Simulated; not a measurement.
ZnSe in the zinc blende type, held in plane at the (001) lattices named and relaxed along the normal at PBE; tensile side. Left out are strains over 5 %, unequal in-plane strains and gaps under 0.1 eV.

All values below come from PBE (plane waves to 420 eV, PAW). Spin–orbit coupling is left out; PBE gaps are too small against experiment. The strains are counted from a ZnSe lattice about 0.01 % smaller than the one stretched in the ZnSe rows, hence 1.010 for +1 %. The in-plane lattices and strains are PBE's too: by measured lattice constants, ZnSe on GaAs or Ge is slightly compressed, not stretched.

| in-plane lattice of | in-plane strain (%) | PBE gap (eV) |
|---|---|---|
| GaAs | 0.2600 | 1.13 |
| Ge | 0.5900 | withheld |
| ZnSe +1 % | 1.010 | 1.07 |
| Ge +1 % | 1.600 | 1.02 |
| BeTe +3 % | 1.770 | 1.01 |
| ZnSe +2 % | 2.010 | 0.99 |
| MgS +3 % | 2.380 | 0.96 |
| Ge +2 % | 2.600 | 0.94 |
| ZnSe +3 % | 3.010 | 0.91 |
| InP | 3.970 | 0.84 |
| MgSe | 4.580 | 0.80 |

Problem. Fit y = a + b x to the rows shown by least squares, with x the second column and y the third, and predict the withheld row.

Solution. The fit gives a = 1.145 and b = -0.0769, with a root-mean-square miss of 0.004 on the rows shown. At x = 0.5900 it predicts 1.10; the run gives 1.10, a miss of 0.00.
